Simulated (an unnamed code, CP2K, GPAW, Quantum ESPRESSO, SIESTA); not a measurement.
**IrPd3 (I4/mmm, 4 atoms in the cell) computed with different codes at matched settings**

Self-consistent single point.

```
CELL_PARAMETERS angstrom
     -1.96947     1.96947     3.89285
      1.96947    -1.96947     3.89285
      1.96947     1.96947    -3.89285
ATOMIC_POSITIONS crystal
  Pd 0.75000 0.25000 0.50000
  Pd 0.25000 0.75000 0.50000
  Pd 0.50000 0.50000 0.00000
  Ir 0.00000 0.00000 0.00000
```

All programs got the same cell, k-point mesh and kind of occupations (in the unnamed code's words: kpoints.mp_grid.grid = 8 8 8; scf.occupations.method = gaussian; scf.occupations.width = 0.2 eV); potentials, basis and cutoffs are each program's usual ones.

| code | model | pressure (GPa) | k-points | cutoff |
|---|---|---|---|---|
| unnamed code | LDA (PW92), PAW files made with PBE | -16.36 | 59 | default |
| Quantum ESPRESSO | LDA (PZ), GBRV 1.5 ultrasoft (LDA) pseudopotentials | -15.80 | 59 | 40 Ry |
| GPAW | LDA (Perdew-Wang 92), GPAW PAW datasets LDA (gpaw-data 1.0.1) | -16.51 | 59 | 550 eV |
| CP2K | LDA (Pade form), GPW, DZVP-MOLOPT-SR-GTH basis, GTH-PADE potentials (GTH_POTENTIALS) | -21.86 | 260 | grid 500 Ry |
| SIESTA | LDA PW92, numerical atomic orbitals DZP, PseudoDojo LDA standard norm-conserving potentials (rewritten from UPF to PSML) | -18.38 | 296 | grid 400 Ry |

The spread over the programs that give each value: pressure within 6.06 GPa.

The starting cell comes from a database of computed structures (which also holds hypothetical and non-ambient phases and stackings), without a prior relaxation at this level. On the unnamed code's run: Spin-orbit coupling is off. Spin polarisation is off. In the base run, with a pressure of about -16 GPa the cell is away from its equilibrium volume at this level.

### Question
Why do the programs differ, and what cannot be compared?

### Answer
Differences of this kind can come from the potentials, where these differ, and from what each basis and cutoff leave unconverged. The valence holds different numbers of electrons (unnamed code 71, Quantum ESPRESSO 63, GPAW 63, CP2K 71, SIESTA 71). The zero of total energies and Fermi levels follows the potentials and each program's conventions, so they are not compared here. CP2K and SIESTA use small atom-centred bases, whose incompleteness enters pressures, forces and empty levels differently from a plane-wave cutoff. The unnamed code's pressure is given at a fixed set of plane waves, as the other plane-wave codes print theirs. The same LDA comes in different parametrisations, which differ slightly. The programs reduce the same mesh by symmetry to different extents, which changes the work and not the result. In the pressure, CP2K (by 5.51) and SIESTA (by 2.02) lie more than 1 GPa from the median of the plane-wave programs.

Left out of this page: ABINIT (stopped by limits of time or memory); Elk and FLEUR (not drawn, or without a comparable value).

Keys are those of the unnamed code.
